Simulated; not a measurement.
**Short convergence ladders for SbAs (R3m, 2 atoms in the cell)**

```
CELL_PARAMETERS angstrom
      2.02662     1.17007     3.70544
     -2.02662     1.17007     3.70544
      0.00000    -2.34014     3.70544
ATOMIC_POSITIONS crystal
  Sb 0.22910 0.22910 0.22910
  As 0.77090 0.77090 0.77090
```

Base method: LDA (PW92), default PAW files made with PBE (plane waves).

Base settings: basis.ecutwfc = 420 eV; kpoints.mp_grid.grid = 10 10 10; hamiltonian.xc = lda; hamiltonian.pseudopotentials = {kind: paw} (the program's default PAW files); scf.occupations.method = fermi_dirac; scf.occupations.width = 0.1 eV.

The count of work is k-points × plane waves × bands × iterations; it is no time. Core times come from one kind of shared machine, to one figure; runs under 30 s give none.

**Zone-centre phonons against the mesh**

In this ladder: phonons.method = dfpt.

Frequencies are those of the unrelaxed cell, without the LO-TO term of polar crystals.

Only quantities that move along the ladder and can be compared are tabulated.

| kpoints.mp_grid.grid | highest zone-centre frequency (cm⁻¹) | core time / last (rough) |
|---|---|---|
| 3 3 3 | 180.6 | – |
| 4 4 4 | 183.6 | – |
| 5 5 5 | 183.1 | – |
| 6 6 6 | 191.3 | 0.06 |
| 8 8 8 | 188.3 | 0.1 |
| 9 9 9 | 188.8 | 0.2 |
| 12 12 12 | 186.9 | 0.4 |
| 14 14 14 | 186.4 | 1 |

Coarsest kpoints.mp_grid.grid that holds the highest zone-centre frequency within 1 cm⁻¹: not settled: the last two steps still differ by 0.5 cm⁻¹, over half the tolerance, so the ladder does not show it.

**The size of a vacancy's supercell**

On SbAs (R3m, 4 atoms in the cell), and larger cells.

Steps: 2 x 1 x 1 supercell, one As atom taken out, nothing relaxed; 2 x 2 x 1 supercell, one As atom taken out, nothing relaxed; and so on, with the mesh thinned in proportion.

Only quantities that move along the ladder and can be compared are tabulated.

```tsv
atoms	energy of the cell with the vacancy less the whole one (holds the removed atom on the program's zero: only its change counts) (eV)	count of work / last	core time / last (rough)
4	4775.396	0.11	0.08
8	4775.361	0.23	0.2
16	4775.338	0.23	0.2
24	4775.267	1.0	1
```

Smallest size that holds the energy of the cell with the vacancy less the whole one (holds the removed atom on the program's zero: only its change counts) within 0.05 eV: not settled: the last two steps still differ by 0.072 eV, over half the tolerance, so the ladder does not show it.

On the base run: the starting cell comes from a database of computed structures (which also holds hypothetical and non-ambient phases and stackings), without a prior relaxation at this level. Its lattice was rescaled by up to half a per cent. The run gives no clean gap (levels at the Fermi energy touch, overlap or are partly filled at this smearing), which alone does not show that the compound is a metal.

Keys are those of the program.
